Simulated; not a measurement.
Worked example: dielectric-response calculation of LuTlSe2 (R-3m, 4 atoms in the cell).

Method of the run: LDA (PW92), default PAW files made with PBE (plane waves).

```yaml
crystal:
  lattice:
    - [2.04566, 1.18107, 7.76154]
    - [-2.04566, 1.18107, 7.76154]
    - [0.00000, -2.36213, 7.76154]
  atoms:
    - { symbol: Lu, position: [0.00000, 0.00000, 0.00000] }
    - { symbol: Tl, position: [0.50000, 0.50000, 0.50000] }
    - { symbol: Se, position: [0.73314, 0.73314, 0.73314] }
    - { symbol: Se, position: [0.26686, 0.26686, 0.26686] }
```

Reference input (self-consistent single point, DFT, LDA (PW92), plane waves, default PAW files made with PBE): basis.ecutwfc = 420 eV; kpoints.mp_grid.grid = 7 7 7; hamiltonian.xc = lda; hamiltonian.pseudopotentials = {kind: paw} (the program's default PAW files); scf.occupations.method = fixed. This run's input differs from it in these lines:

Input:
```diff
@@ -14,3 +14,3 @@
 kpoints:
-  mp_grid: { grid: [7, 7, 7] }
+  mp_grid: { grid: [5, 5, 5] }
 hamiltonian:
@@ -20,6 +20,3 @@
   occupations: { method: fixed }
-output:
-  forces: true
-  eigenvalues: true
-  stress: true
+dielectric: {}
```

Output (repeated stretches shortened):

```
SCF iter   1: F=—  HF=-36411.183289 eV  |F-HF|=—  |Δ(HF+E_count)|=         —  Δρ=4.33e-3  dr2=1.70e-2  ethr=1.77e-3  ⟨swp⟩=5.0  Hψ=5937  notcnv=0  defer=144
all-band conjugate gradients solve this SCF's bands
preconditioner: auto → Resta (q_TF=auto, 2.521 Å⁻¹)
SCF iter   2: F=—  HF=-36411.176571 eV  |F-HF|=—  |Δ(HF+E_count)|=   6.72e-3  Δρ=2.41e-3  dr2=4.82e-3  ethr=2.43e-5  ⟨swp⟩=3.0  Hψ=3466  notcnv=0  defer=192
   [... lines left out ...]
SCF iter   7: F=—  HF=-36411.175326 eV  |F-HF|=—  |Δ(HF+E_count)|=   8.12e-5  Δρ=1.65e-5  dr2=5.28e-7  ethr=3.11e-9  ⟨swp⟩=3.0  Hψ=3176  notcnv=0  defer=51
SCF iter   8: F=—  HF=-36411.175326 eV  |F-HF|=—  |Δ(HF+E_count)|=   6.18e-8  Δρ=4.18e-6  dr2=4.14e-8  ethr=7.54e-10  ⟨swp⟩=2.0  Hψ=2510  notcnv=0  defer=51
SCF iter   9: F=—  HF=-36411.175326 eV  |F-HF|=—  |Δ(HF+E_count)|=   7.47e-9  Δρ=1.01e-6  dr2=1.81e-9  ethr=5.91e-11  ⟨swp⟩=2.0  Hψ=2420  notcnv=0  defer=51
SCF iter  10: F=-36411.175326 eV  HF=-36411.175326 eV  |F-HF|=2.91e-11  |Δ(HF+E_count)|=  2.18e-10  Δρ=2.54e-7  dr2=6.46e-11  ethr=1.00e-12  ⟨swp⟩=10.5  Hψ=10213  notcnv=0
SCF 1 converged in 10 iterations: F = -36411.175326 eV  dr2 = 6.46e-11
DFPT response loops at Γ: preconditioner auto → Resta (q_TF=auto, 2.521 Å⁻¹)  ε∞=7.3 (no band partly filled) …
── the response to a field inside a basis, on 10×10×10 k-points: an SCF that follows is theirs, and a resumed run solves both again ──
Crystal: 4 atoms, lattice volume = 112.514 Å³
Bands: 36, of which v1, the nominal top of the filled ones, is band 35 counted from 1 (34 counted from 0)
k-points: 110 of 1000
Initial density: handed on by an earlier stage of this run
Initial wavefunctions: pseudopotential atomic-orbital guess (no wavefunctions were taken with the density)
Eigensolver: Dense (110 Hₖ)
   [... lines left out ...]
Free energy (F): -36411.175326 eV
Fermi energy:    9.088726 eV
   [... lines left out ...]
         0.00000    0.00000   -2.97576
    site 3:
        -3.02483   -0.00000    0.00000
         0.00000   -3.02483    0.00000
        -0.00000    0.00000   -2.97576
  Z* charge neutrality: 5.177e-3 e pre-enforcement
  solved inside a basis spanned on kpoints, on 10×10×10 k-points, its susceptibility summed on 12×12×12 …
```

The run's two SCFs converged in 16 iterations in all. 

Summary of the result:
Free energy E − TS (on the zero of these files): -36411.1753 eV
Highest filled level on the 5×5×5 mesh (on the code's own zero): 9.09 eV (9.18 eV on the reference input's 7×7×7 mesh)
Gap on the 5×5×5 mesh: 1.12 eV (1.00 eV on 7×7×7, so not converged with the mesh)
ε∞ with clamped ions, solved on 10×10×10 k-points inside a basis spanned on the 5×5×5 mesh (xx, yy, zz): 8.34, 8.34, 9.23
Born charges from the same response (mean of the diagonal, e): Lu 3.79, Tl 2.22, Se -3.01, Se -3.01

The starting cell comes from a database of computed structures (which also holds hypothetical and non-ambient phases and stackings), without a prior relaxation at this level. Its lattice was rescaled by up to half a per cent. Spin-orbit coupling is off.

Cost on one core of a shared machine: roughly 6 min.
